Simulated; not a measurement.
Substrate model: Si(100) 2x1 dimer surface, one row of 4 dimers, 5 layers, bottom layer H-capped and fixed, every top atom capped by H; cell 7.7 x 15.3 Å; two neighbouring H replaced by OH; about 5 Å thick over the host's atoms, 24 atoms held; the lower dihydride is canted and the layers over it are shifted sideways by a few tenths of an Å, alike in all states. All values below come from PBE-D3(BJ) (plane waves to 420 eV, PAW). k mesh 2 x 1 x 1. The slab states were run without spin polarisation. Results hold for this slab, coverage and mesh. Electronic energies at 0 K: ends relaxed, saddle points by climbing-image NEB or a search from the band's top, no zero-point energy. The program's default check of the saddle order raised no doubt, which doesn't prove first order. The ends were relaxed from one prepared geometry each.

Step: BF3 exchanges a ligand with a surface O-H group and HF forms. Bonds to break: O(62)-H(63), B(a0)-F(a1). Bonds to form or keep: O(62)-B(a0), H(63)-F(a1).

Relaxed start, atoms near the reaction:

```
atom    x (Å)   y (Å)   z (Å)
------  -----  ------  ------
Si(3)   4.077   4.473   7.618
Si(7)   4.724   6.357   6.366
H(31)   4.627   4.474   9.014
Si(32)  1.692   8.301   7.593
Si(34)  4.068   8.317   7.450
Si(35)  4.067  12.151   7.627
Si(38)  4.713  10.272   6.367
H(61)   4.614  12.129   9.021
O(62)   4.444   8.303   9.183
H(63)   3.631   8.321   9.737
O(64)   1.575   8.241   9.262
H(65)   8.355   8.091   9.654
B(a0)   5.773   8.833   9.904
F(a1)   5.351   9.350  11.095
F(a2)   6.336   9.750   9.025
F(a3)   6.612   7.717  10.037
```

### Question
Is there a barrier, and what are it and the reaction energy?

### Answer
Barrier 1.19 eV forward and 0.71 eV back, reaction energy +0.48 eV.

### Question
How long are the bonds that change, at the top of the path?

### Answer
```csv
pair,start (Å),top (Å),end (Å)
O(62)-H(63),0.98,1.31,2.95
O(62)-B(a0),1.60,1.46,1.34
H(63)-F(a1),2.42,1.13,0.96
B(a0)-F(a1),1.37,1.65,3.13
```
